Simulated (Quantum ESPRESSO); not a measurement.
## Input and output of a self-consistent single point for HfNi3 (P6_3/mmc, 8 atoms in the cell) (Quantum ESPRESSO)

Level of theory: PBEsol, PSlibrary PAW (PBE) pseudopotentials (plane waves; Quantum ESPRESSO).

This input was run:

```fortran
&control
   calculation = 'scf'
   prefix = 'hfni3'
   outdir = './work'
   pseudo_dir = './'
   tprnfor = .true.
   tstress = .true.
/
&system
   ibrav = 0
   nat = 8
   ntyp = 2
   ecutwfc = 55
   ecutrho = 330
   occupations = 'smearing'
   smearing = 'fd'
   degauss = 0.0073499
   input_dft = 'pbesol'
/
&electrons
   conv_thr = 1.0d-10
/
ATOMIC_SPECIES
Hf   178.4900  Hf.pbe-spn-kjpaw_psl.1.0.0.UPF
Ni    58.6934  Ni.pbe-n-kjpaw_psl.1.0.0.UPF
ATOMIC_POSITIONS crystal
Hf    0.3333333333    0.6666666667    0.7500000000
Hf    0.6666666667    0.3333333333    0.2500000000
Ni    0.1571750000    0.3143500000    0.2500000000
Ni    0.8428250000    0.6856500000    0.7500000000
Ni    0.8428250000    0.1571750000    0.7500000000
Ni    0.1571750000    0.8428250000    0.2500000000
Ni    0.6856500000    0.8428250000    0.2500000000
Ni    0.3143500000    0.1571750000    0.7500000000
K_POINTS automatic
5 5 6  0 0 0
CELL_PARAMETERS angstrom
   5.2832024935     0.0000000000     0.0000000000
  -2.6416012467     4.5753875727     0.0000000000
   0.0000000000     0.0000000000     4.3044700000
```

The program printed (abridged):

```
     file Hf.pbe-spn-kjpaw_psl.1.0.0.UPF: wavefunction(s)  5P renormalized
     file Ni.pbe-n-kjpaw_psl.1.0.0.UPF: wavefunction(s)  4S 3D renormalized

     Message from routine setup:
     using ibrav=0 with symmetry is DISCOURAGED, use correct ibrav instead
     G-vector sticks info
     --------------------
     sticks:   dense  smooth     PW     G-vecs:    dense   smooth      PW
     Sum        2257    1507    433                71027    38721    6021

     bravais-lattice index     =            0
     lattice parameter (alat)  =       9.9838  a.u.
     unit-cell volume          =     702.1686 (a.u.)^3
     number of atoms/cell      =            8
     number of atomic types    =            2
     number of electrons       =        84.00
     number of Kohn-Sham states=           50
     kinetic-energy cutoff     =      55.0000  Ry
     charge density cutoff     =     330.0000  Ry
     scf convergence threshold =      1.0E-10
     mixing beta               =       0.7000
     number of iterations used =            8  plain     mixing
     Exchange-correlation= PBESOL
                           (   1   4  10   8   0   0   0)

     crystal axes: (cart. coord. in units of alat)
               a(1) = (   1.000000   0.000000   0.000000 )
               a(2) = (  -0.500000   0.866025   0.000000 )
               a(3) = (   0.000000   0.000000   0.814746 )

     reciprocal axes: (cart. coord. in units 2 pi/alat)
               b(1) = (  1.000000  0.577350 -0.000000 )
               b(2) = (  0.000000  1.154701  0.000000 )
               b(3) = (  0.000000 -0.000000  1.227376 )

     ./Hf.pbe-spn-kjpaw_psl.1.0.0.UPF
     Pseudo is Projector augmented-wave + core cor, Zval = 12.0
     Shape of augmentation charge: PSQ
     Using radial grid of 1271 points,  6 beta functions with:
     Q(r) pseudized with 0 coefficients

     ./Ni.pbe-n-kjpaw_psl.1.0.0.UPF
     Pseudo is Projector augmented-wave + core cor, Zval = 10.0
     Shape of augmentation charge: PSQ
     Using radial grid of 1195 points,  6 beta functions with:
     Q(r) pseudized with 0 coefficients

     atomic species   valence    mass     pseudopotential
     Hf               12.00   178.49000     Hf( 1.00)
     Ni               10.00    58.69340     Ni( 1.00)

     24 Sym. Ops., with inversion, found (12 have fractional translation)

   Cartesian axes

     site n.     atom                  positions (alat units)
         1        Hf     tau(   1) = (  -0.0000000   0.5773503   0.6110598  )
         2        Hf     tau(   2) = (   0.5000000   0.2886751   0.2036866  )
         3        Ni     tau(   3) = (   0.0000000   0.2722351   0.2036866  )
         4        Ni     tau(   4) = (   0.5000000   0.5937903   0.6110598  )
         5        Ni     tau(   5) = (   0.7642375   0.1361175   0.6110598  )
         6        Ni     tau(   6) = (  -0.2642375   0.7299079   0.2036866  )
         7        Ni     tau(   7) = (   0.2642375   0.7299079   0.2036866  )
         8        Ni     tau(   8) = (   0.2357625   0.1361175   0.6110598  )

     number of k points=    20  Fermi-Dirac smearing, width (Ry)=  0.0073
                       cart. coord. in units 2pi/alat
        k(    1) = (   0.0000000   0.0000000   0.0000000), wk =   0.0133333
        k(    2) = (   0.0000000   0.0000000   0.2045626), wk =   0.0266667
        k(    3) = (   0.0000000   0.0000000   0.4091253), wk =   0.0266667
   [... 17 lines left out ...]

     Dense  grid:    71027 G-vectors     FFT dimensions: (  60,  60,  48)

     Smooth grid:    38721 G-vectors     FFT dimensions: (  48,  48,  40)

     Initial potential from superposition of free atoms

     starting charge      83.9947, renormalised to      84.0000

     Self-consistent Calculation

     iteration #  1     ecut=    55.00 Ry     beta= 0.70
     Davidson diagonalization with overlap
     ethr =  1.00E-02,  avg # of iterations =  2.0

     total energy              =   -2472.72548691 Ry
     estimated scf accuracy    <       1.25402252 Ry

     iteration #  2     ecut=    55.00 Ry     beta= 0.70
     Davidson diagonalization with overlap
     ethr =  1.49E-03,  avg # of iterations =  7.5

     total energy              =   -2469.99161135 Ry
     estimated scf accuracy    <      41.92464328 Ry

     iteration #  3     ecut=    55.00 Ry     beta= 0.70
     Davidson diagonalization with overlap
     ethr =  1.49E-03,  avg # of iterations =  5.9

     total energy              =   -2473.67391064 Ry
     estimated scf accuracy    <       0.02100795 Ry

   [... 8 blocks of this kind left out ...]

     iteration # 12     ecut=    55.00 Ry     beta= 0.70
     Davidson diagonalization with overlap
     ethr =  1.35E-13,  avg # of iterations = 11.8

     total energy              =   -2473.69135516 Ry
     estimated scf accuracy    <          6.5E-10 Ry

     iteration # 13     ecut=    55.00 Ry     beta= 0.70
     Davidson diagonalization with overlap
     ethr =  1.35E-13,  avg # of iterations =  3.1

     End of self-consistent calculation

          k = 0.0000 0.0000 0.0000 (  4861 PWs)   bands (ev):

   -46.8800 -46.8737 -15.6413 -15.6413 -15.5681 -15.5673 -15.5673 -15.4936
     6.0573  10.1088  10.3884  10.3884  10.7538  10.7538  11.0392  11.0594
    11.0680  11.0680  11.3531  12.3962  12.5843  12.7086  12.7086  12.8638
    12.8638  12.9679  12.9679  13.1578  13.1727  13.1727  13.1991  13.1991
    13.2963  13.2963  13.3301  13.6165  13.6165  13.9760  14.1984  14.2823
    14.3143  14.8639  15.5244  15.5244  15.8165  15.8165  17.4354  17.4354
    17.5448  17.5448

          k = 0.0000 0.0000 0.2046 (  4849 PWs)   bands (ev):

   -46.8795 -46.8741 -15.6357 -15.6357 -15.5717 -15.5717 -15.5677 -15.5035
     6.3373   9.9850  10.1732  10.1732  10.7541  10.7541  10.8900  11.0835
    11.4716  11.4716  11.6767  12.0867  12.0867  12.0875  12.6780  12.8500
    12.8500  12.9647  13.1052  13.1052  13.1515  13.1515  13.1816  13.1816
    13.6893  13.6893  13.7614  13.8711  13.8711  14.0421  14.1405  14.2064
    14.3068  14.4178  15.5061  15.5061  15.8388  15.8388  17.1268  17.1268
    17.3138  17.3138

   [... 18 blocks of this kind left out ...]

     the Fermi energy is    14.6825 ev

!    total energy              =   -2473.69135516 Ry
     estimated scf accuracy    <          4.7E-11 Ry
     smearing contrib. (-TS)   =      -0.00607043 Ry
     internal energy E=F+TS    =   -2473.68528473 Ry

     The total energy is F=E-TS. E is the sum of the following terms:
     one-electron contribution =     -91.75263822 Ry
     hartree contribution      =     151.08838719 Ry
     xc contribution           =    -330.26077151 Ry
     ewald contribution        =    -574.14935481 Ry
     one-center paw contrib.   =   -1628.61090738 Ry

     convergence has been achieved in  13 iterations

     Forces acting on atoms (cartesian axes, Ry/au):

     atom    1 type  1   force =    -0.00000000    0.00000000    0.00000000
     atom    2 type  1   force =    -0.00000000   -0.00000000   -0.00000000
     atom    3 type  2   force =     0.00000000   -0.00079423    0.00000000
     atom    4 type  2   force =     0.00000000    0.00079423    0.00000000
     atom    5 type  2   force =     0.00068782   -0.00039711   -0.00000000
     atom    6 type  2   force =    -0.00068782    0.00039711   -0.00000000
     atom    7 type  2   force =     0.00068782    0.00039711    0.00000000
     atom    8 type  2   force =    -0.00068782   -0.00039711   -0.00000000

     Total force =     0.001945     Total SCF correction =     0.000022

          total   stress  (Ry/bohr**3)                   (kbar)     P=      -99.94
  -0.00067816   0.00000000   0.00000000          -99.76        0.00        0.00
   0.00000000  -0.00067816   0.00000000            0.00      -99.76        0.00
   0.00000000  -0.00000000  -0.00068181            0.00       -0.00     -100.30

   JOB DONE.
```

The run converged in 13 iterations.

The starting cell comes from a database of computed structures (which also holds hypothetical and non-ambient phases and stackings), without a prior relaxation at this level. Its lattice was rescaled by a random factor within 2.5 % of one. Spin polarisation is off. With a pressure of about -10 GPa the cell is away from its equilibrium volume at this level.

Cost on one core of a shared machine: roughly 2 min.
